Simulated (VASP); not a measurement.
**PbSe: energy against strain**

PbSe (rock salt, Fm-3m, 28.371 Å³/atom and stress up to 0.09 GPa in the relaxed cell, cube axes along x, y and z) under an equal strain ε along x and y, with z held. PBEsol in VASP (plane waves, PAW), 480 eV, 10×10×10 Γ-centred mesh, Gaussian smearing 0.05 eV; ions are relaxed, or left where forces stay under 0.02 eV/Å, within the symmetry of each cell.

Here s stands for strain and y for E less E0.

```
strain (%)  E less E0 (meV/atom)
----------  --------------------
-1.50                       7.09
-1.00                       3.26
-0.50                       0.92
0.00                        0.00
0.50                        0.42
1.00                        2.10
1.50                        4.97
3.00                           ?
```

Problem. Fit y against s with a parabola, and predict the withheld value at s = 3.00.

Solution. Least squares gives y = 0.000 - 0.6557·s + 2.6800·s². Residuals (row less fit): 0.076, -0.076, -0.078, 0.000, 0.078, 0.076, -0.076; standard error 0.094 (degrees of freedom: 4). Twice the quadratic coefficient over the volume, 2 × 2.6800 meV × 10⁴ × 0.1602 / 28.371 Å³, is the elastic constants 2(C11 + C12) = 303 ± 5 GPa (± standard error of the fit, which holds the terms cut off). At the withheld row, y = 0.000 - 0.6557 × 3.0 + 2.6800 × 3.0² = 22.153 meV/atom. The calculation gives 20.03 meV/atom, 2.123 meV/atom below the prediction (10.6 % of the range of y in the table). The row lies outside the fitted rows, so this is an extrapolation. From the scatter of the fitted rows alone, a prediction at this place has a standard error of 0.359 meV/atom, so the miss is 5.9 times that.

A polynomial of degree 3 through the 12 other runs of the series gives 20.02 there, so most of the miss is curvature that the fit leaves out. Spin-orbit coupling is left out, which can shift these values for the heavy elements here. Rows are the converged runs of the series near zero and its far end; series whose fitted rows scatter by over a few per cent of the range, as at a crossing or softening among them, aren't shown in this form, nor equations of state whose B0' disagrees with the runs' pressures. Most that stay on the fit to the last digits aren't either.
